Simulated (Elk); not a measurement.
Band structure of NbRu (P1, 2 atoms in the cell).

```
NbRu
1.0
    3.05347     0.00000     0.00000
    0.00000     3.05347     0.00000
    0.00000     0.00000     3.42502
Nb Ru
1 1
Direct
  0.00173   0.00592   0.99723
  0.49827   0.49408   0.50277
```

Method of the run: Elk with PBEsol, all-electron FP-LAPW, Elk's shipped species files, default APW+lo basis.

Settings: xctype = 22; rgkmax = 7; stype = 3; swidth = 0.00367493 Ha; ngridk = 8 8 7; rmtscf = 0.93.

The starting cell comes from a database of computed structures (which also holds hypothetical and non-ambient phases and stackings), without a prior relaxation at this level. Its atoms were displaced at random from the sites of space group no. 123. Spin polarisation is off. Values depend on the basis (sphere radii, cutoffs, local orbitals), which need not be converged.

Levels in eV from the Fermi level, bands 12 to 19:
```tsv
point	12	13	14	15	16	17	18	19
Γ	-2.17	-2.17	-1.29	0.31	1.63	3.61	3.80	3.82
X	-2.39	-1.94	-1.73	-1.03	-0.82	0.28	1.95	1.96
M	-4.35	0.50	1.21	1.90	1.93	2.72	4.15	4.15
Z	-2.49	-1.59	-1.54	-0.65	0.14	0.59	0.59	2.47
R	-3.21	-0.78	0.66	0.78	1.02	1.20	3.50	3.77
A	-2.99	-2.44	-2.43	-0.22	0.49	3.08	4.19	7.69
```

Bands cross the Fermi level along this path, so the cell is metallic at this level.
